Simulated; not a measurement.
rock salt KF, (001) cell, on its own PBE lattice.

```
CELL_PARAMETERS angstrom
      3.83252     0.00000     0.00000
      0.00000     3.83252     0.00000
      0.00000     0.00000     5.42000
ATOMIC_POSITIONS crystal
  K  0.00000 0.00000 0.00000
  F  0.50000 0.50000 0.00000
  K  0.50000 0.50000 0.50000
  F  0.00000 0.00000 0.50000
```

Methods: PBE (plane waves to 420 eV, PAW); r2SCAN (plane waves to 500 eV, PAW); PBE with spin-orbit coupling (plane waves to 420 eV, PAW); HSE06 (plane waves to 420 eV, PAW); HSE06 with spin-orbit coupling (plane waves to 420 eV, PAW). Geometries and values that name no level are of the first. Values not marked SOC have no spin–orbit coupling; PBE gaps are too small against experiment. Its k-point mesh 8×8×6, Fermi–Dirac width 0.01 eV. HSE06 ran on meshes of its own (5×5×4, 5×5×3); its edges and gaps are taken over the mesh and over extra points off it, mostly where PBE has its edges.

All levels ran on one geometry.

| level | mesh | gap (eV) | valence edge over the mean potential (eV) | conduction edge (eV) |
|---|---|---|---|---|
| PBE | 8×8×6 | 5.96 | -1.54 | 4.43 |
| r2SCAN | 8×8×6 | 6.61 | -2.08 | 4.53 |
| HSE06 | 5×5×4 | [?] | [?] | [?] |
| PBE+SOC | 8×8×6 | 5.94 | -1.52 | 4.43 |
| HSE06+SOC | 5×5×3 | [?] | [?] | [?] |

**Question.** Complete the blanks.

**Answer.** 
- HSE06, gap (eV): 7.94
- HSE06, valence edge over the mean potential (eV): -3.12
- HSE06, conduction edge (eV): 4.82
- HSE06+SOC, gap (eV): 7.92
- HSE06+SOC, valence edge over the mean potential (eV): -3.10
- HSE06+SOC, conduction edge (eV): 4.82
